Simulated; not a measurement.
The reference is GaSb in the zinc blende structure (space group F-43m, No. 216; a = 6.213 Å). Axes: x, y, z lie along the cube axes.

Computed with PBE, spin-orbit coupling left out.

For the base:

* **Volume per atom**: 29.99 Å³
* **Pressure**: 0.0 GPa

Modification: compressive biaxial strain of 0.42 % in the plane normal to [111], as in epitaxy on a mismatched substrate; the out-of-plane cell vector and the atoms relax.

Q: Estimate the effect on the energy relative to the base, volume per atom and pressure.

A: The energy increases by 0.4 meV/atom; the volume per atom decreases by 0.193 Å³, from 29.99 Å³ to 29.79 Å³; the pressure (mean of the normal stresses, compression positive) goes from zero to 0.3 GPa.

Whether these cells are dynamically stable was not tested. The final runs are not spin-polarised.
